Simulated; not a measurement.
Output of an unnamed-code run (abridged):

```
Fe: projections on atomic orbitals take those of the free atom [Ne] 3s2 3p6 3d6 4s2, of charge +0.00 (hamiltonian.pseudopotentials.projection_atoms) …
O: projections on atomic orbitals take those of the free atom [He] 2s2 2p4, of charge +0.00 (hamiltonian.pseudopotentials.projection_atoms) …
Pseudopotentials: kind: paw
Pseudopotential: Fe, paw, valence charge 16
Pseudopotential: O, paw, valence charge 6
Crystal: 10 atoms, lattice volume = 87.502 Å³
Basis set: ecut = 420 eV, 1707 PW (Γ), exchange–correlation on 72×72×72 points (8 copies of the dense FFT grid, shifted against one another)
Bands: 70, of which v1, the nominal top of the filled ones, is band 50 counted from 1 (49 counted from 0)
Symmetry: 12 space group operations
Space group: R-3c (ITA 167), of the structure as read, at distance tolerance 4.4e-5 Å
Magnetic group: BNS 167.103 (UNI 1333), of the structure as read, at distance tolerance 4.4e-5 Å
k-points: 19 of 125
Initial density: superposition of atomic densities (chi_scale 0.1, normalization cell, long waves kept (reshape's long-wave potential 0.00 eV rms))
Starting moments: Σ|m| = 16 μB on 4 of 10 sites
Initial wavefunctions: pseudopotential atomic-orbital guess
Eigensolver: davidson
Functional: x = pbe(κ = 0.804, μ = 0.2195149727645171), c = pbe(β = 0.06672455060314922)
SCF iter   1: F=—  HF=-21310.738270 eV  |F-HF|=—  |Δ(HF+E_count)|=         —  Δρ=1.00e-1 (↑1.00e-1 ↓4.39e-2)  dr2=4.16e0  dr2_m=3.52e0  M=18.427 μB ∫|m|=18.427 μB  β_m=1.00  ethr=3.10e-3  ⟨swp⟩=5.0  Hψ=8564  notcnv=0  defer=4
all-band conjugate gradients solve this SCF's bands
preconditioner: auto → Kerker (q_TF=auto, 2.790 Å⁻¹)
spin=Collinear: Kerker preconditioning applied to the charge; magnetization (m = ρ↑ − ρ↓) channel mixes plain (no charge-response kernel on spin).
SCF iter   2: F=—  HF=-21310.404746 eV  |F-HF|=—  |Δ(HF+E_count)|=   3.34e-1  Δρ=4.64e-2 (↑4.64e-2 ↓3.25e-2)  dr2=2.13e0  dr2_m=7.13e-1  M=19.807 μB ∫|m|=19.807 μB  β_m=1.00  ethr=3.10e-3  ⟨swp⟩=2.7  Hψ=5062  notcnv=0  defer=266
SCF iter   3: F=—  HF=-21310.540970 eV  |F-HF|=—  |Δ(HF+E_count)|=   1.36e-1  Δρ=2.19e-2 (↑2.19e-2 ↓1.79e-2)  dr2=1.12e0  dr2_m=1.68e-2  M=19.954 μB ∫|m|=19.954 μB  β_m=1.00  ethr=2.13e-3  ⟨swp⟩=2.0  Hψ=3165  notcnv=0  defer=266
   [... lines left out ...]
SCF iter  16: F=-21311.463393 eV  HF=-21311.463393 eV  |F-HF|=3.92e-9  |Δ(HF+E_count)|=   2.86e-8  S|Δr|=   3.36e-5  Δρ=3.94e-6 (↑3.72e-6 ↓3.94e-6)  dr2=9.47e-8  dr2_m=2.73e-10  M=20.000 μB ∫|m|=20.000 μB  β_m=0.93  ethr=1.00e-10  ⟨swp⟩=8.7  Hψ=12431  notcnv=0…
Mixer restart at iter 16: flushing history
SCF iter  17: F=—  HF=-21311.478021 eV  |F-HF|=—  |Δ(HF+E_count)|=         —  Δρ=1.85e-5 (↑1.85e-5 ↓1.55e-5)  dr2=4.27e-7  dr2_m=5.69e-8  M=20.000 μB ∫|m|=20.000 μB  β_m=0.93  ethr=9.47e-11  ⟨swp⟩=2.0  Hψ=3567  notcnv=0
SCF iter  18: F=—  HF=-21311.478021 eV  |F-HF|=—  |Δ(HF+E_count)|=   1.34e-8  S|Δr|=   2.04e-9  Δρ=9.16e-6 (↑9.16e-6 ↓5.11e-6)  dr2=5.92e-8  dr2_m=6.10e-9  M=20.000 μB ∫|m|=20.000 μB  β_m=0.82  ethr=9.47e-11  ⟨swp⟩=3.5  Hψ=10148  notcnv=0
SCF iter  19: F=-21311.478021 eV  HF=-21311.478021 eV  |F-HF|=1.47e-8  |Δ(HF+E_count)|=   4.80e-8  S|Δr|=   5.04e-9  Δρ=3.23e-6 (↑1.39e-6 ↓3.23e-6)  dr2=1.74e-8  dr2_m=1.12e-9  M=20.000 μB ∫|m|=20.000 μB  ethr=5.92e-11  ⟨swp⟩=4.5  Hψ=8687  notcnv=0
SCF 1 converged in 19 iterations: F = -21311.478021 eV  dr2 = 1.74e-8
WARN: an SCF from antiferromagnetic starting moments (-4.25, 4.25, -4.25, 4.25, 0.00, 0.00, 0.00, 0.00, 0.00, 0.00 Bohr magnetons, atom by atom) was not made, …
Stability not checked (fill_not_monotonic)
SCF converged after 19 iterations
Magnetization: 20.0000 μB (60.0000 up, 40.0000 down)
Absolute magnetization: 20.0000 μB (∫|ρ↑−ρ↓|, with the PAW one-centre terms)
Spin contamination: 0.0107 ħ² per cell (⟨S²⟩ above its minimum at these occupations)
Per-site moments (μB) at R_I (Å): [(3.8820760843992392, 0.7728363695681064), (3.882076084399238, 0.7728363695681063), (3.8820760843992375, 0.7728363695681061), (3.882076084399238, 0.7728363695681064), (0.3830731716593581, 0.7728363695681062), [...]
Free energy (F): -21311.478021 eV
F+E_penalty+E_count: -21311.478022 eV  (lagrangian_ev)
Harris-Foulkes:  -21311.478021 eV  (|F-HF|=1.47e-8)
Internal energy: -21311.478021 eV  (E = F + TS)
E sigma→0 (E₀):  -21311.478021 eV
Fermi energy:    14.814429 eV
Smearing:        width narrowed from 0.2000 eV (input) to 0.1090 eV after iteration 16, whose occupations did not sum to the number of electrons (Fermi level …
   [... lines left out ...]
Step filling:    the computed levels leave a gap of 0.7819 eV = 7.2 smearing widths
   [... lines left out ...]
       -0.000000      65.070041       0.000000
        0.000000       0.000000      58.646965
  P = ⅓ Tr σ = 62.9290 GPa (629.290 kbar)
  The stress holds the Pulay correction. Without it, at fixed plane waves, as pw.x and ABINIT print it: P = 62.0134 GPa
--- Band table (eV; the first three rows and the last of 38) ---
  k-point 0 ↑: bands = ["-77.7117", "-77.7053", "-77.7035", "-77.6969", "-43.7193", "-43.7130", "-43.7130", "-43.7072", "-43.7072", "-43.7043", "-43.6684", "-43.6684", "-43.6628", "-43.6628", "-43.6509", "-43.6486", "-6.7155", "-4.9903", "-4.9903", [...]
  k-point 1 ↑: bands = ["-77.7109", "-77.7054", "-77.7040", "-77.6978", "-43.7203", "-43.7133", "-43.7099", "-43.7078", "-43.7057", "-43.7022", "-43.6694", "-43.6689", "-43.6664", "-43.6621", "-43.6511", "-43.6479", "-6.5236", "-5.0008", "-4.9699", [...]
  k-point 2 ↑: bands = ["-77.7090", "-77.7070", "-77.7028", "-77.7002", "-43.7162", "-43.7138", "-43.7122", "-43.7093", "-43.7026", "-43.6965", "-43.6768", "-43.6724", "-43.6632", "-43.6616", "-43.6507", "-43.6489", "-6.0146", "-5.3834", "-4.9328", [...]
  k-point 18 ↓: bands = ["-72.6130", "-72.6123", "-72.6032", "-72.6026", "-38.7595", "-38.7581", "-38.7522", "-38.7472", "-38.7377", "-38.7319", "-38.6931", "-38.6916", "-38.6913", "-38.6886", "-38.6849", "-38.6794", "-5.0394", "-4.8507", "-3.9224", [...]
Occupation matrices written to occupation_matrices
```

The structure:

```
CELL_PARAMETERS angstrom
      2.40329     1.38754     4.37332
     -2.40329     1.38754     4.37332
      0.00000    -2.77509     4.37332
ATOMIC_POSITIONS crystal
  Fe 0.35216 0.35216 0.35216
  Fe 0.14784 0.14784 0.14784
  Fe 0.64784 0.64784 0.64784
  Fe 0.85216 0.85216 0.85216
  O  0.55610 0.94390 0.25000
  O  0.25000 0.55610 0.94390
  O  0.94390 0.25000 0.55610
  O  0.44390 0.05610 0.75000
  O  0.75000 0.44390 0.05610
  O  0.05610 0.75000 0.44390
```
Moments meant for the start (each program seeds them in its own way; μB, in the order of the atoms Fe Fe Fe Fe O O O O O O): 4.0 4.0 4.0 4.0 0.0 0.0 0.0 0.0 0.0 0.0.

**Question.** Write an input that gives this output.

**Answer.** Other spellings and defaults could give the same log, and not every line can be read from it. The input that was run (DFT, PBE+U, plane waves, default PAW files):

Unnamed-code input:
```yaml
# Fe2O3
crystal:
  lattice:
    - [2.40329500, 1.38754300, 4.37332100]
    - [-2.40329500, 1.38754300, 4.37332100]
    - [0.00000000, -2.77508700, 4.37332100]
  atoms:
    - { symbol: Fe, position: [0.35216000, 0.35216000, 0.35216000], spin: 4.0 }
    - { symbol: Fe, position: [0.14784000, 0.14784000, 0.14784000], spin: 4.0 }
    - { symbol: Fe, position: [0.64784000, 0.64784000, 0.64784000], spin: 4.0 }
    - { symbol: Fe, position: [0.85216000, 0.85216000, 0.85216000], spin: 4.0 }
    - { symbol: O, position: [0.55610000, 0.94390000, 0.25000000] }
    - { symbol: O, position: [0.25000000, 0.55610000, 0.94390000] }
    - { symbol: O, position: [0.94390000, 0.25000000, 0.55610000] }
    - { symbol: O, position: [0.44390000, 0.05610000, 0.75000000] }
    - { symbol: O, position: [0.75000000, 0.44390000, 0.05610000] }
    - { symbol: O, position: [0.05610000, 0.75000000, 0.44390000] }
basis:
  ecutwfc: 420.0
kpoints:
  mp_grid: { grid: [5, 5, 5] }
hamiltonian:
  xc: pbe
  pseudopotentials: { kind: paw }
  hubbard: { sites: [{ species: Fe, l: d, u_eff: 5.3 }] }
magnetization:
  spin_polarized: true
scf:
  occupations: { method: cold, width: 0.2 }
output:
  forces: true
  eigenvalues: true
  stress: true
```

The starting cell was generated: these elements placed on a structure prototype, without a prior relaxation; it need not be a known phase or ordering of this composition. Its lattice was rescaled by a random factor within 2.5 % of one. The magnetic order is the one reached from the typed start; others were not searched systematically. With U or open f shells several self-consistent states can exist. The program warned that, by what it read of turns of the moments, another magnetic order lies lower. With a pressure of about 63 GPa the cell is away from its equilibrium volume at this level. The unnamed code's pressure includes its estimate of the finite-basis (Pulay) stress. Without the estimate this run gives 62.01 GPa.

The unnamed code is a first-principles code.
